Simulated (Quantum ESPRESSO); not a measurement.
Worked example: self-consistent single point of SiC (P6_3mc, 12 atoms in the cell) in Quantum ESPRESSO

Computed with PBE, GBRV 1.5 ultrasoft (PBE) pseudopotentials (plane waves; Quantum ESPRESSO 7.5).

This input was run:

```fortran
&control
  calculation = 'scf'
  prefix = 'SiC'
  outdir = './out'
  pseudo_dir = './'
  verbosity = 'high'
  tprnfor = .true.
  tstress = .true.
/
&system
  ibrav = 0
  nat = 12
  ntyp = 2
  ecutwfc = 40
  ecutrho = 200
  occupations = 'smearing'
  smearing = 'gaussian'
  degauss = 0.000734986
/
&electrons
  conv_thr = 1.0d-10
/
ATOMIC_SPECIES
Si    28.0850  si_pbe_v1.uspp.F.UPF
C     12.0110  c_pbe_v1.2.uspp.F.UPF
CELL_PARAMETERS angstrom
   3.102156056     0.000000000     0.000000000
  -1.551078028     2.686545951     0.000000000
   0.000000000     0.000000000    15.223394000
ATOMIC_POSITIONS crystal
Si    0.333333333    0.666666667    0.832990000
Si    0.666666667    0.333333333    0.332990000
Si    0.666666667    0.333333333    0.666500000
Si    0.333333333    0.666666667    0.166500000
Si    0.000000000    0.000000000    0.499730000
Si    0.000000000    0.000000000    0.999730000
C     0.000000000    0.000000000    0.874370000
C     0.000000000    0.000000000    0.374370000
C     0.333333333    0.666666667    0.708000000
C     0.666666667    0.333333333    0.208000000
C     0.666666667    0.333333333    0.541520000
C     0.333333333    0.666666667    0.041520000
K_POINTS automatic
10 10 2  0 0 0
```

Log, with long lists cut:

```
     Message from routine setup:
     using ibrav=0 with symmetry is DISCOURAGED, use correct ibrav instead
     G-vector sticks info
     --------------------
     sticks:   dense  smooth     PW     G-vecs:    dense   smooth      PW
     Sum         475     379    121                40863    29281    5007

     bravais-lattice index     =            0
     lattice parameter (alat)  =       5.8622  a.u.
     unit-cell volume          =     856.1818 (a.u.)^3
     number of atoms/cell      =           12
     number of atomic types    =            2
     number of electrons       =        48.00
     number of Kohn-Sham states=           29
     kinetic-energy cutoff     =      40.0000  Ry
     charge density cutoff     =     200.0000  Ry
     scf convergence threshold =      1.0E-10
     mixing beta               =       0.7000
     number of iterations used =            8  plain     mixing
     Exchange-correlation= SLA  PW   PBE  PBE
                           (   1   4   3   4   0   0   0)

     crystal axes: (cart. coord. in units of alat)
               a(1) = (   1.000000   0.000000   0.000000 )
               a(2) = (  -0.500000   0.866025   0.000000 )
               a(3) = (   0.000000   0.000000   4.907359 )

     reciprocal axes: (cart. coord. in units 2 pi/alat)
               b(1) = (  1.000000  0.577350 -0.000000 )
               b(2) = (  0.000000  1.154701  0.000000 )
               b(3) = (  0.000000 -0.000000  0.203776 )

     ./si_pbe_v1.uspp.F.UPF
     Pseudo is Ultrasoft + core correction, Zval =  4.0
     Using radial grid of  899 points,  6 beta functions with:
     Q(r) pseudized with  8 coefficients,  rinner =    0.900   0.900   0.900
                                                       0.900   0.900

     ./c_pbe_v1.2.uspp.F.UPF
     Pseudo is Ultrasoft + core correction, Zval =  4.0
     Using radial grid of  721 points,  4 beta functions with:
   [... lines left out ...]
         5        Si     tau(   5) = (  0.0000000  0.0000000  0.4997300  )
         6        Si     tau(   6) = (  0.0000000  0.0000000  0.9997300  )
         7        C      tau(   7) = (  0.0000000  0.0000000  0.8743700  )
         8        C      tau(   8) = (  0.0000000  0.0000000  0.3743700  )
         9        C      tau(   9) = (  0.3333333  0.6666667  0.7080000  )
        10        C      tau(  10) = (  0.6666667  0.3333333  0.2080000  )
        11        C      tau(  11) = (  0.6666667  0.3333333  0.5415200  )
        12        C      tau(  12) = (  0.3333333  0.6666667  0.0415200  )

     number of k points=    28  Gaussian smearing, width (Ry)=  0.0007
                       cart. coord. in units 2pi/alat
        k(    1) = (   0.0000000   0.0000000   0.0000000), wk =   0.0100000
        k(    2) = (   0.0000000   0.0000000  -0.1018878), wk =   0.0100000
        k(    3) = (   0.0000000   0.1154701   0.0000000), wk =   0.0600000
   [... 25 lines left out ...]

     Dense  grid:    40863 G-vectors     FFT dimensions: (  27,  27, 144)

     Smooth grid:    29281 G-vectors     FFT dimensions: (  24,  24, 120)

     Initial potential from superposition of free atoms

     starting charge      47.9957, renormalised to      48.0000
     Self-consistent Calculation

     iteration #  1     ecut=    40.00 Ry     beta= 0.70
     Davidson diagonalization with overlap

---- Real-time Memory Report at c_bands before calling an iterative solver
           175 MiB given to the printing process from OS
            85 MiB allocation reported by mallinfo(arena+hblkhd)
------------------
     ethr =  1.00E-02,  avg # of iterations =  2.9

     total energy              =    -125.80523506 Ry
     estimated scf accuracy    <       2.53227055 Ry

     iteration #  2     ecut=    40.00 Ry     beta= 0.70
     Davidson diagonalization with overlap

---- Real-time Memory Report at c_bands before calling an iterative solver
           258 MiB given to the printing process from OS
           121 MiB allocation reported by mallinfo(arena+hblkhd)
------------------
     ethr =  5.28E-03,  avg # of iterations =  2.0

     total energy              =    -126.59332800 Ry
     estimated scf accuracy    <       0.81984215 Ry

     iteration #  3     ecut=    40.00 Ry     beta= 0.70
   [... lines left out ...]
------------------
     ethr =  1.71E-03,  avg # of iterations =  2.0

     total energy              =    -126.69521514 Ry
     estimated scf accuracy    <       0.01736986 Ry

   [... 8 blocks of this kind left out ...]

     iteration # 12     ecut=    40.00 Ry     beta= 0.70
     Davidson diagonalization with overlap

---- Real-time Memory Report at c_bands before calling an iterative solver
           269 MiB given to the printing process from OS
           128 MiB allocation reported by mallinfo(arena+hblkhd)
------------------
     ethr =  5.68E-12,  avg # of iterations =  2.3

     total energy              =    -126.70366547 Ry
     estimated scf accuracy    <          2.1E-10 Ry

     iteration # 13     ecut=    40.00 Ry     beta= 0.70
     Davidson diagonalization with overlap

---- Real-time Memory Report at c_bands before calling an iterative solver
           269 MiB given to the printing process from OS
           128 MiB allocation reported by mallinfo(arena+hblkhd)
------------------
     ethr =  4.47E-13,  avg # of iterations =  2.6
     End of self-consistent calculation

          k = 0.0000 0.0000 0.0000 (  3627 PWs)   bands (ev):

    -6.0446  -5.5322  -5.4975  -4.0321  -4.0034  -2.5576   0.7687   3.0613
     3.0994   6.8234   6.8500   8.0945   8.0945   8.2808   8.2808   8.3868
     8.3868   8.8530   8.8530   8.9329   8.9329   9.1974   9.2335   9.2335
    14.2337  14.4061  14.8050  15.2981  15.3141

     occupation numbers
     1.0000   1.0000   1.0000   1.0000   1.0000   1.0000   1.0000   1.0000
     1.0000   1.0000   1.0000   1.0000   1.0000   1.0000   1.0000   1.0000
     1.0000   1.0000   1.0000   1.0000   1.0000   1.0000   1.0000   1.0000
     0.0000   0.0000   0.0000   0.0000   0.0000

          k = 0.0000 0.0000-0.1019 (  3634 PWs)   bands (ev):

    -5.9113  -5.9113  -4.8705  -4.8705  -3.0827  -3.0827   1.5103   1.5103
     4.9364   4.9364   8.1532   8.1532   8.1532   8.1532   8.4701   8.4701
     8.5993   8.5993   8.5993   8.5993   9.1381   9.1381   9.1381   9.1381
    14.3011  14.3011  15.0385  15.0386  15.6663

     occupation numbers
     1.0000   1.0000   1.0000   1.0000   1.0000   1.0000   1.0000   1.0000
     1.0000   1.0000   1.0000   1.0000   1.0000   1.0000   1.0000   1.0000
     1.0000   1.0000   1.0000   1.0000   1.0000   1.0000   1.0000   1.0000
     0.0000   0.0000   0.0000   0.0000   0.0000

   [... 26 blocks of this kind left out ...]

     the Fermi energy is    10.2886 ev

!    total energy              =    -126.70366547 Ry
     estimated scf accuracy    <          6.1E-11 Ry
     smearing contrib. (-TS)   =      -0.00000000 Ry
     internal energy E=F+TS    =    -126.70366547 Ry

     The total energy is F=E-TS. E is the sum of the following terms:
     one-electron contribution =      32.28601206 Ry
     hartree contribution      =      14.16229423 Ry
     xc contribution           =     -48.52948463 Ry
     ewald contribution        =    -124.62248713 Ry

     convergence has been achieved in  13 iterations

     Forces acting on atoms (cartesian axes, Ry/au):

     atom    1 type  1   force =     0.00000000    0.00000000   -0.00002059
     atom    2 type  1   force =     0.00000000    0.00000000   -0.00002059
     atom    3 type  1   force =     0.00000000    0.00000000    0.00003647
     atom    4 type  1   force =     0.00000000    0.00000000    0.00003647
     atom    5 type  1   force =     0.00000000    0.00000000   -0.00003080
     atom    6 type  1   force =     0.00000000    0.00000000   -0.00003080
     atom    7 type  2   force =     0.00000000    0.00000000    0.00005900
     atom    8 type  2   force =     0.00000000    0.00000000    0.00005900
     atom    9 type  2   force =     0.00000000   -0.00000000   -0.00000502
     atom   10 type  2   force =     0.00000000   -0.00000000   -0.00000502
     atom   11 type  2   force =    -0.00000000   -0.00000000   -0.00003905
     atom   12 type  2   force =     0.00000000    0.00000000   -0.00003905

     Total force =     0.000124     Total SCF correction =     0.000007

          total   stress  (Ry/bohr**3)                   (kbar)     P=      -17.46
  -0.00011772   0.00000000   0.00000000          -17.32        0.00        0.00
   0.00000000  -0.00011772   0.00000000            0.00      -17.32        0.00
   0.00000000   0.00000000  -0.00012072            0.00        0.00      -17.76

   JOB DONE.
```

The run converged in 13 iterations.

The starting cell comes from a database of computed structures (which also holds hypothetical and non-ambient phases and stackings), without a prior relaxation at this level. Its lattice was rescaled by a random factor within 2.5 % of one.

Cost on one core of a shared machine: roughly 50 s.
